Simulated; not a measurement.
Consider KTaO$_{3}$ in the cubic perovskite structure (space group Pm-3m, No. 221; a = 3.990 Å). Axes: x, y, z lie along the cube axes.

The values are results of r2SCAN (PAW, no SOC), not measurements.

Strains are applied to the cell and any free atomic positions relax; under biaxial strain the out-of-plane vector relaxes too.

One change was made to it. Results:

| quantity | base | after |
|---|---|---|
| smallest direct gap | 3.27 eV | 2.84 eV |
| energy relative to the base (free energy F) | 0 meV/atom | +182 meV/atom |
| pressure | 0.01 GPa | -23.21 GPa |

### Question
What was done to the base?
A) biaxial strain +3.15 %, plane normal [001], relaxed out of plane
B) biaxial strain −1.16 %, plane normal [001], relaxed out of plane
C) isotropic strain +1.29 %
D) tensor shear ε_xz = −3.10 %
E) isotropic strain +5.40 %

### Answer
E, isotropic strain +5.40 %. For comparison, the energy relative to the base in the other runs: biaxial strain +3.15 %, plane normal [001], relaxed out of plane gives +36 meV/atom; biaxial strain −1.16 %, plane normal [001], relaxed out of plane gives +5.7 meV/atom; tensor shear ε_xz = −3.10 % gives +16 meV/atom; isotropic strain +1.29 % gives +12 meV/atom.

With Ta present, leaving out spin-orbit coupling can change the band edges. Whether these cells are dynamically stable was not tested.
